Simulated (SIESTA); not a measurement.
**SIESTA run on CoSn (P6/mmm, 6 atoms in the cell): self-consistent single point**

Method: GGA PBE, numerical atomic orbitals TZP, PseudoDojo PBE standard norm-conserving potentials (rewritten from UPF to PSML) (SIESTA).

Input:

```
# files in the folder: Co.psml Sn.psml (PseudoDojo PBE standard)
SystemName  CoSn
SystemLabel siesta

NumberOfAtoms                6
NumberOfSpecies              2
%block ChemicalSpeciesLabel
  1 27 Co
  2 50 Sn
%endblock ChemicalSpeciesLabel
LatticeConstant              1.0 Ang
%block LatticeVectors
     5.247614000    0.000000000    0.000000000
    -2.623807000    4.544567000    0.000000000
     0.000000000    0.000000000    4.188846000
%endblock LatticeVectors
AtomicCoordinatesFormat      Bohr
%block AtomicCoordinatesAndAtomicSpecies
    -2.479138317    4.293993493    0.000000000  1
     4.958276634    0.000000000    0.000000000  1
     2.479138317    4.293993493    0.000000000  1
     4.958281592    2.862659466    3.957885859  2
    -0.000004958    5.725327519    3.957885859  2
     0.000000000    0.000000000    0.000000000  2
%endblock AtomicCoordinatesAndAtomicSpecies

XC.functional                GGA
XC.authors                   PBE
PAO.BasisSize                TZP
PAO.EnergyShift              0.005 Ry
MeshCutoff                   400 Ry
%block kgrid.MonkhorstPack
    6   0   0  0.0
    0   6   0  0.0
    0   0   7  0.0
%endblock kgrid.MonkhorstPack
OccupationFunction           FD
ElectronicTemperature        100.0 meV

MaxSCFIterations             150
SCF.Mixer.Method             Pulay
SCF.Mixer.Weight             0.1
SCF.Mixer.History            6
SCF.DM.Tolerance             1.0E-04
Diag.ParallelOverK           true
WriteForces                  true
Charge.Mulliken              end
```

Output, abridged:

```
reinit: Reading from file input.fdf

reinit: System Name: CoSn
reinit: System Label: siesta

coor:   Atomic-coordinates input format  =     Cartesian coordinates
coor:                                            (in Bohr units)

siesta: Atomic coordinates (Bohr) and species
siesta:     -2.47914   4.29399   0.00000  1        1
siesta:      4.95828   0.00000   0.00000  1        2
siesta:      2.47914   4.29399   0.00000  1        3
siesta:      4.95828   2.86266   3.95789  2        4
siesta:     -0.00000   5.72533   3.95789  2        5
siesta:      0.00000   0.00000   0.00000  2        6

siesta: System type = bulk

initatomlists: Number of atoms, orbitals, and projectors:      6   141   150

siesta: ******************** Simulation parameters ****************************
redata: Spin configuration                          = none
redata: Time-Reversal Symmetry                      = T
redata: Number of Atomic Species                    =        2
redata: Mesh Cutoff                                 =   400.0000 Ry
redata: Net charge of the system                    =     0.0000 |e|
redata: Min. number of SCF Iter                     =        0
redata: Max. number of SCF Iter                     =      150
redata: SCF convergence failure will abort job
redata: SCF mix quantity                            = Hamiltonian
redata: Mix DM or H after convergence               =   F
redata: Recompute H after scf cycle                 =   F
redata: Mix DM in first SCF step                    =   T
redata: No kicks to SCF
redata: DM Mixing Weight for Kicks                  =     0.5000
redata: Require Harris convergence for SCF          =   F
redata: Harris energy tolerance for SCF             =     0.000100 eV
redata: Require DM convergence for SCF              =   T
redata: DM tolerance for SCF                        =     0.000100
redata: Require EDM convergence for SCF             =   F
   [... lines left out ...]
diag: Parallel distribution                         =     1 x     1
diag: Used triangular part                          = Lower
diag: Absolute tolerance                            =  0.100E-15
diag: Orthogonalization factor                      =  0.100E-05
diag: Memory factor                                 =  1.0000

superc: Internal auxiliary supercell:     5 x     5 x     5  =     125
superc: Number of atoms, orbitals, and projectors:    750  17625  18750

                        Single-point calculation

superc: Internal auxiliary supercell:     5 x     5 x     5  =     125
superc: Number of atoms, orbitals, and projectors:    750  17625  18750

outcell: Unit cell vectors (Ang):
        5.247614    0.000000    0.000000
       -2.623807    4.544567    0.000000
        0.000000    0.000000    4.188846

outcell: Cell vector modules (Ang)   :    5.247614    5.247614    4.188846
outcell: Cell angles (23,13,12) (deg):     90.0000     90.0000    120.0000
outcell: Cell volume (Ang**3)        :     99.8962
new_DM -- step:     1
Initializing Density Matrix...

Attempting to read DM from file... Failed...
DM filled with atomic data:

InitMesh: MESH = 60 x 60 x 54 = 194400
InitMesh: Mesh cutoff (required, used) =   400.000   459.305 Ry

stepf: Fermi-Dirac step function
        iscf     Eharris(eV)        E_KS(eV)     FreeEng(eV)     dDmax    Ef(eV) dHmax(eV)
   scf:    1   -18894.764879   -18922.732769   -18922.861248  1.375740 -4.079218  6.472423
   scf:    2   -18925.969154   -18924.779659   -18924.886854  0.142990 -4.403838  2.896804
   scf:    3   -18925.623839   -18925.260851   -18925.366818  0.126372 -4.526138  2.447489
   scf:    4   -18926.045549   -18925.764191   -18925.901050  0.332608 -4.594585  0.279461
   scf:    5   -18925.771753   -18925.769528   -18925.904228  0.007642 -4.612014  0.243820
   scf:    6   -18925.706508   -18925.749221   -18925.879043  0.023618 -4.663422  0.651993
   [... 2 lines left out ...]
   scf:    9   -18925.771758   -18925.772636   -18925.907879  0.002560 -4.615284  0.007238
   scf:   10   -18925.772548   -18925.772592   -18925.907882  0.000144 -4.615507  0.005116
   scf:   11   -18925.772079   -18925.772336   -18925.907889  0.000844 -4.616128  0.003290
   scf:   12   -18925.772281   -18925.772309   -18925.907890  0.000187 -4.616156  0.001139
   scf:   13   -18925.772307   -18925.772308   -18925.907890  0.000048 -4.616203  0.000728
SCF Convergence by DM+H criterion
max |DM_out - DM_in|         :     0.0000484886
max |H_out - H_in|      (eV) :     0.0007276621
SCF cycle converged after 13 iterations

Using DM_out to compute the final energy and forces

siesta: E_KS(eV) =           -18925.7723

siesta: E_KS - E_eggbox =    -18925.7723

siesta: Atomic forces (eV/Ang):
     1    0.000000    0.000000   -0.000000
     2   -0.000000   -0.000000    0.000000
     3   -0.000000    0.000000    0.000000
     4   -0.000108    0.000063   -0.000000
     5    0.000108   -0.000063   -0.000000
     6    0.000000   -0.000000   -0.000000
   Tot   -0.000000    0.000000   -0.000000
   Max    0.000108
   Res    0.000042    sqrt( Sum f_i^2 / 3N )
   Max    0.000108    constrained

Stress tensor Voigt[x,y,z,yz,xz,xy] (kbar):      -35.54      -35.32      -54.95       -0.00        0.00        0.19
(Free)E + p*V (eV/cell)   -18923.2931
Target enthalpy (eV/cell)   -18925.9079

siesta: Program's energy decomposition (eV):
siesta: Ebs     =     -2804.434551
siesta: Eions   =     20778.507678
siesta: Ena     =      1239.835523
siesta: Ekin    =      9400.871813
siesta: Enl     =     -4745.989714
siesta: Eso     =         0.000000
siesta: Edftu   =         0.000000
siesta: DEna    =        53.963048
siesta: DUscf   =         1.755022
siesta: DUext   =         0.000000
siesta: Ex      =     -3887.545501
siesta: Ec      =      -210.154820
siesta: Exc     =     -4097.700321
siesta: Eharris =    -18925.772307
siesta: Etot    =    -18925.772308
siesta: FreeEng =    -18925.907890

siesta: Stress tensor (static) (eV/Ang**3):
siesta:    -0.022181    0.000116    0.000000
siesta:     0.000116   -0.022047    0.000000
siesta:     0.000000   -0.000000   -0.034298

siesta: Cell volume =         99.896158 Ang**3

siesta: Pressure (static):
siesta:                Solid            Molecule  Units
siesta:           0.00028509          0.00028510  Ry/Bohr**3
siesta:           0.02617548          0.02617674  eV/Ang**3
siesta:          41.93773578         41.93976127  kBar

mulliken: Atomic and Orbital Populations:

Species: Co
Atom  Qatom  Qorb
   [... lines left out ...]
              0.267   0.328   1.792   1.949   1.684   1.848   1.692  -0.153

             -0.149  -0.159  -0.141  -0.169  -0.067  -0.141  -0.076  -0.101

             -0.057

Species: Sn
Atom  Qatom  Qorb
               5s      5s      5s      5py     5pz     5px     5py     5pz
               5px     5py     5pz     5px     4dxy    4dyz    4dz2    4dxz
               4dx2-y2 5dxy    5dyz    5dz2    5dxz    5dx2-y2
   4 14.232   1.014  -0.034   0.393  -0.032   0.488  -0.032   0.131  -0.154
              0.131   0.436   0.674   0.436   1.998   1.989   1.994   1.989

              1.998   0.148   0.172   0.173   0.172   0.148
   5 14.232   1.014  -0.034   0.393  -0.032   0.488  -0.032   0.131  -0.154
              0.131   0.436   0.674   0.436   1.998   1.989   1.994   1.989

              1.998   0.148   0.172   0.173   0.172   0.148
   6 14.882   0.715   0.151   0.353   0.792   0.588   0.792  -0.495  -0.281
             -0.495   0.794   0.294   0.794   1.989   1.997   1.984   1.997

              1.989   0.199   0.242   0.044   0.242   0.199

mulliken: Qtot =       93.000

Mulliken Atomic Populations:
Atom #   charge [q] valence [e]  Species
     1     0.448320   16.551680  Co
     2     0.448319   16.551681  Co
     3     0.448306   16.551694  Co
     4    -0.231617   14.231617  Sn
     5    -0.231617   14.231617  Sn
     6    -0.881713   14.881713  Sn
 Total    -0.000000
```

The run converged in 13 iterations.

The starting cell comes from a database of computed structures (which also holds hypothetical and non-ambient phases and stackings), without a prior relaxation at this level. Its lattice was rescaled by a random factor within 2.5 % of one. Spin polarisation is off. Values carry the incompleteness of an atom-centred basis. With a pressure of about 4 GPa the cell is away from its equilibrium volume at this level.

Cost on one core of a shared machine: roughly 2 min.
